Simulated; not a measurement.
## A computed series for Ti2GeC: pressure series

The reference is Ti2GeC (space group P6_3/mmc, No. 194; a cell from a computed database, its experimental status unchecked).

```xyz
8
Lattice="3.0533 0.0000 0.0000 -1.5266 2.6442 0.0000 0.0000 0.0000 12.8873" Properties=species:S:1:pos:R:3 pbc="T T T"
Ti     1.5266     0.8814     7.5927
Ti     0.0000     1.7628     5.2946
Ti     0.0000     1.7628     1.1490
Ti     1.5266     0.8814    11.7382
Ge     1.5266     0.8814     3.2218
Ge     0.0000     1.7628     9.6654
C      0.0000     0.0000     6.4436
C      0.0000     0.0000     0.0000
```

Cell and atoms are relaxed at each pressure. The base cell keeps a small uneven stress (-0.04 GPa in the plane, 0.08 GPa along c, compression positive), which makes its c/a ratio slightly too low: the jump in c/a from base to 0.3 GPa is mostly this leftover, not an effect of pressure.

Calculations: Kohn–Sham DFT with the PBEsol functional, run with PAW and 420 eV plane waves, no SOC.

```
case              volume per atom  c/a ratio
----------------  ---------------  ---------
base                     13.01 Å³      4.221
pressure 0.3 GPa              ___      4.223
pressure 0.7 GPa         12.95 Å³      4.223
pressure 1.5 GPa         12.89 Å³      4.224
pressure 3 GPa           12.78 Å³      4.226
```

Problem. Some entries are withheld; estimate them.

Solution. 
- pressure 0.3 GPa, volume per atom: 12.98 Å³

Load acts through the strain it causes; cell and atoms are relaxed under it. Stability against distortions was not tested. All final runs are without spin polarisation.
